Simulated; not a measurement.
Start from Mg2Si (space group Fm-3m, No. 225; a = 6.3379 Å). Axes: x, y, z lie along the cube axes.

Computed with an electronic-structure code, r2SCAN, PAW, cutoff 500 eV, spin-orbit coupling left out.

Base values:

The pressure is 0.0 kbar.

The change: biaxial strain +2.41 %, plane normal [001], relaxed out of plane (Cartesian); in-plane vectors clamped, the third vector and the atoms free.

Q: Estimate the effect on the ratio −ε⊥/ε∥.

A: The ratio −ε⊥/ε∥ amounts to 0.34.

Q: What happens to the pressure?

A: The pressure (mean of the normal stresses, compression positive) goes from zero to -21.1 kbar.

No phonon test of stability was made.
